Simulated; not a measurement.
Levels about the gap of amorphous In9Ga9Zn9O37Sr (65 atoms in a cell of 828 Å³, 5.87 g/cm³; zone centre alone, so wide bands show as single levels with stretches between that a denser mesh fills), at the geometry that PBE relaxed, where it gives 3.3 GPa on a denser mesh. The participation number counts the atoms over which a state spreads; weights are charges in smoothed Voronoi cells. The levels come from a single point, so bond lengths are those of that geometry. Method of the levels: PBE, scalar-relativistic without spin-orbit coupling. Sampling: the zone centre alone; Fermi-Dirac width 0.02 eV; no spin polarisation. At PBE the highest filled level spreads over about 11 of the 65 atoms, fewer than the other levels listed; one small cell can't tell whether it is a truly localised state.

A CHGNet melt-quench gave the starting glass, which DFT then relaxed. O atoms were pushed apart under 1.9 Å during the dynamics, to hinder bonds among them. The hot cell started wider than the set density and was brought back towards it in steps. It is the lowest in DFT energy of 2 quenches. It is a model cell: composition and starting density were chosen by hand, and all elements were melted together. No dispersion term was used. Its density started from a set value of 5.87 and ended at 5.87 g/cm³. Cooling (nominally 260 K/ps over its main leg) ran many orders faster than in experiment, which tends to leave more defects and strain. One small periodic cell is one sample of the glass; other quenches scatter about these values. The volume was held where the preparation left it and the shape relaxed, at a PBE pressure of 3.3 GPa. Stress components on the final sampling reach 3.3 GPa.

| E - E(highest filled), eV | filling | participation number | largest on | weight O | weight In | weight Zn | weight Ga |
|---|---|---|---|---|---|---|---|
| -0.42 | filled | 24.6 | O, 4 neighbours | 0.83 | 0.02 | 0.13 | 0.02 |
| -0.35 | filled | 20.6 | O, 3 neighbours | 0.83 | 0.02 | 0.13 | 0.02 |
| -0.30 | filled | 18.3 | O, 3 neighbours | 0.85 | 0.02 | 0.11 | 0.01 |
| -0.26 | filled | 16.4 | O, 3 neighbours | 0.87 | 0.02 | 0.09 | 0.02 |
| -0.24 | filled | 12.6 | O, 3 neighbours | 0.86 | 0.02 | 0.10 | 0.01 |
| -0.19 | filled | 22.1 | O, 4 neighbours | 0.86 | 0.02 | 0.10 | 0.01 |
| 0.00 | filled | 11.3 | O, 4 neighbours | 0.79 | 0.02 | 0.18 | 0.01 |
| 0.91 | empty | 59.6 | In, 6 neighbours | 0.52 | 0.20 | 0.15 | 0.12 |
| 3.48 | empty | 16.0 | In, 6 neighbours | 0.57 | 0.32 | 0.05 | 0.05 |
| 3.72 | empty | 38.4 | In, 5 neighbours | 0.59 | 0.27 | 0.07 | 0.07 |
| 3.85 | empty | 32.5 | In, 5 neighbours | 0.59 | 0.23 | 0.09 | 0.09 |
| 3.93 | empty | 24.8 | In, 6 neighbours | 0.58 | 0.23 | 0.14 | 0.05 |
| 4.12 | empty | 38.3 | In, 6 neighbours | 0.57 | 0.16 | 0.14 | 0.13 |
| 4.32 | empty | 44.3 | Ga, 4 neighbours | 0.60 | 0.14 | 0.08 | 0.16 |

Most localised among these is the filled level at +0.00 eV, on a O atom, which has 4 neighbours (Ga 1.86 Å, Zn 2.13 Å, In 2.15 Å, Sr 2.44 Å).
